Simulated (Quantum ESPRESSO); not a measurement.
## Worked example: self-consistent single point of GaP (R3m, 2 atoms in the cell) in Quantum ESPRESSO

Level of theory: PBE, GBRV 1.5 ultrasoft (PBE) pseudopotentials (plane waves; Quantum ESPRESSO).

Input:

```fortran
&control
 calculation = 'scf',
 outdir = './work',
 pseudo_dir = './',
 tprnfor = .true.,
 tstress = .true.,
/
&system
 ibrav = 5,
 celldm(1) = 7.30434545,
 celldm(4) = 0.5000000000,
 nat = 2,
 ntyp = 2,
 ecutwfc = 50,
 ecutrho = 250,
 occupations = 'smearing',
 smearing = 'fd',
 degauss = 0.00147,
/
&electrons
 conv_thr = 1.0d-9,
/
ATOMIC_SPECIES
Ga    69.7230  ga_pbe_v1.4.uspp.F.UPF
P     30.9738  p_pbe_v1.5.uspp.F.UPF
ATOMIC_POSITIONS crystal
Ga    0.00528100    0.00528100    0.00528100
P     0.25000000    0.25000000    0.25000000
K_POINTS automatic
7 7 7  0 0 0
```

Log, with long lists cut:

```
     G-vector sticks info
     --------------------
     sticks:   dense  smooth     PW     G-vecs:    dense   smooth      PW
     Sum         925     745    235                18421    13323    2277

     bravais-lattice index     =            5
     lattice parameter (alat)  =       7.3043  a.u.
     unit-cell volume          =     275.5681 (a.u.)^3
     number of atoms/cell      =            2
     number of atomic types    =            2
     number of electrons       =        24.00
     number of Kohn-Sham states=           16
     kinetic-energy cutoff     =      50.0000  Ry
     charge density cutoff     =     250.0000  Ry
     scf convergence threshold =      1.0E-09
     mixing beta               =       0.7000
     number of iterations used =            8  plain     mixing
     Exchange-correlation=  SLA  PW   PBX  PBC
                           (   1   4   3   4   0   0   0)

     crystal axes: (cart. coord. in units of alat)
               a(1) = (   0.500000  -0.288675   0.816497 )
               a(2) = (   0.000000   0.577350   0.816497 )
               a(3) = (  -0.500000  -0.288675   0.816497 )

     reciprocal axes: (cart. coord. in units 2 pi/alat)
               b(1) = (  1.000000 -0.577350  0.408248 )
               b(2) = (  0.000000  1.154701  0.408248 )
               b(3) = ( -1.000000 -0.577350  0.408248 )

     ./ga_pbe_v1.4.uspp.F.UPF
     Pseudo is Ultrasoft + core correction, Zval = 19.0
     Using radial grid of  871 points,  6 beta functions with:
     Q(r) pseudized with  8 coefficients,  rinner =    1.250   1.250   1.250
                                                       1.250   1.250

     ./p_pbe_v1.5.uspp.F.UPF
     Pseudo is Ultrasoft + core correction, Zval =  5.0
     Using radial grid of  903 points,  6 beta functions with:
     Q(r) pseudized with  8 coefficients,  rinner =    1.300   1.300   1.300
                                                       1.300   1.300

     atomic species   valence    mass     pseudopotential
     Ga               19.00    69.72300     Ga( 1.00)
     P                 5.00    30.97380     P ( 1.00)

      6 Sym. Ops. (no inversion) found

   Cartesian axes

     site n.     atom                  positions (alat units)
         1        Ga     tau(   1) = (   0.0000000  -0.0000000   0.0129358  )
         2        P      tau(   2) = (   0.0000000  -0.0000000   0.6123724  )

     number of k points=    44  Fermi-Dirac smearing, width (Ry)=  0.0015
                       cart. coord. in units 2pi/alat
        k(    1) = (   0.0000000   0.0000000   0.0000000), wk =   0.0058309
        k(    2) = (  -0.1428571  -0.0824786   0.0583212), wk =   0.0349854
        k(    3) = (  -0.2857143  -0.1649572   0.1166424), wk =   0.0349854
   [... 41 lines left out ...]

     Dense  grid:    18421 G-vectors     FFT dimensions: (  40,  40,  40)

     Smooth grid:    13323 G-vectors     FFT dimensions: (  36,  36,  36)

     Initial potential from superposition of free atoms

     starting charge      22.9998, renormalised to      24.0000

     Self-consistent Calculation

     iteration #  1     ecut=    50.00 Ry     beta= 0.70
     Davidson diagonalization with overlap
     ethr =  1.00E-02,  avg # of iterations =  4.3

     total energy              =    -426.12181214 Ry
     estimated scf accuracy    <       7.20452042 Ry

     iteration #  2     ecut=    50.00 Ry     beta= 0.70
     Davidson diagonalization with overlap
     ethr =  1.00E-02,  avg # of iterations =  3.0

     total energy              =    -430.14729116 Ry
     estimated scf accuracy    <       7.31377448 Ry

     iteration #  3     ecut=    50.00 Ry     beta= 0.70
     Davidson diagonalization with overlap
     ethr =  1.00E-02,  avg # of iterations =  2.0

     total energy              =    -430.96132070 Ry
     estimated scf accuracy    <       0.49857978 Ry

   [... 6 blocks of this kind left out ...]

     iteration # 10     ecut=    50.00 Ry     beta= 0.70
     Davidson diagonalization with overlap
     ethr =  8.11E-10,  avg # of iterations =  2.1

     total energy              =    -430.92225427 Ry
     estimated scf accuracy    <       0.00000003 Ry

     iteration # 11     ecut=    50.00 Ry     beta= 0.70
     Davidson diagonalization with overlap
     ethr =  1.31E-10,  avg # of iterations =  2.8

     End of self-consistent calculation

          k = 0.0000 0.0000 0.0000 (  1639 PWs)   bands (ev):

   -86.4166 -86.4166 -86.4122  -6.8743  -6.8565  -6.8565  -6.7634  -6.7634
    -4.8201   7.4314   7.6963   7.6963   9.3625  11.4513  11.4513  11.6127

          k =-0.1429-0.0825 0.0583 (  1648 PWs)   bands (ev):

   -86.4167 -86.4167 -86.4122  -6.8816  -6.8606  -6.8513  -6.7634  -6.7631
    -4.5600   5.7041   7.1902   7.4196   9.9920  11.8428  12.0156  12.2955

   [... 42 blocks of this kind left out ...]

     the Fermi energy is     8.6827 ev

!    total energy              =    -430.92225429 Ry
     estimated scf accuracy    <          1.8E-11 Ry
     smearing contrib. (-TS)   =      -0.00000000 Ry
     internal energy E=F+TS    =    -430.92225429 Ry

     The total energy is F=E-TS. E is the sum of the following terms:
     one-electron contribution =    -397.40343906 Ry
     hartree contribution      =     207.03895775 Ry
     xc contribution           =     -54.49770324 Ry
     ewald contribution        =    -186.06006975 Ry

     convergence has been achieved in  11 iterations

     Forces acting on atoms (cartesian axes, Ry/au):

     atom    1 type  1   force =     0.00000000    0.00000000   -0.02093062
     atom    2 type  2   force =     0.00000000    0.00000000    0.02093062

     Total force =     0.029600     Total SCF correction =     0.000003

          total   stress  (Ry/bohr**3)                   (kbar)     P=       17.01
   0.00005263   0.00000000   0.00000000            7.74        0.00        0.00
  -0.00000000   0.00005263   0.00000000           -0.00        7.74        0.00
   0.00000000   0.00000000   0.00024167            0.00        0.00       35.55

   JOB DONE.
```

The run converged in 11 iterations.

The starting cell has typed, rounded lattice constants, without a prior relaxation at this level. Its lattice was rescaled by up to half a per cent. One atom was moved a little off its site on purpose.

Cost on one core of a shared machine: roughly 30 s.
